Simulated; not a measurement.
# Fluorite HgF2

Computed with r²SCAN (plane waves, PAW).

Settings: plane-wave cutoff 500 eV, 12×12×12 k mesh, Fermi–Dirac smearing 0.05 eV, scalar-relativistic PAW data made under PBE.

Cell (relaxed at this level):

```
CELL_PARAMETERS angstrom
      0.00000     2.77361     2.77361
      2.77361     0.00000     2.77361
      2.77361     2.77361     0.00000
ATOMIC_POSITIONS crystal
  Hg 0.00000 0.00000 0.00000
  F  0.75000 0.75000 0.75000
  F  0.25000 0.25000 0.25000
```

```json
{
  "band_gap": "1.50 eV (on the SCF k mesh)"
}
```

Spin–orbit coupling is not included.

The computed numbers hold no vibrational or temperature effects.

Computing time: around 23 core-seconds (rough).
